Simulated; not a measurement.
Start from Rb in the bcc (W type) structure (space group Im-3m, No. 229; a = 5.748 Å).

The other end (x = 1) is Na in the bcc (W type) structure (space group Im-3m, No. 229): 37.66 Å³/atom, gap zero.

Level of theory: r2SCAN (PAW, no SOC).

Perturbation: a fraction x = 0.333 of the Rb sites is given to Na, ordered in a cell of 3 atoms (starting symmetry P-3m1) and fully relaxed.

Starting cell:

```yaml
crystal:
  lattice:
    - [-2.66691, 2.66691, 2.66691]
    - [-5.33382, -5.33382, 0.00000]
    - [5.33382, 0.00000, 5.33382]
  atoms:
    - { symbol: Na, position: [0.00000, 0.00000, 0.00000] }
    - { symbol: Rb, position: [0.66667, 0.33333, 0.66667] }
    - { symbol: Rb, position: [0.33333, 0.66667, 0.33333] }
```

Problem. Estimate the effect on the mixing energy and deviation of the volume from the linear.

Solution. The mixing energy comes out as +0.04 eV/atom (to 0.01 eV only: unlike meshes or grids); the deviation of the volume from the linear (Vegard-type) interpolation amounts to -5.2 %.

Each cell is one ordered arrangement of few atoms, which overstates ordering effects compared with a random alloy. No phonon test of stability was made.
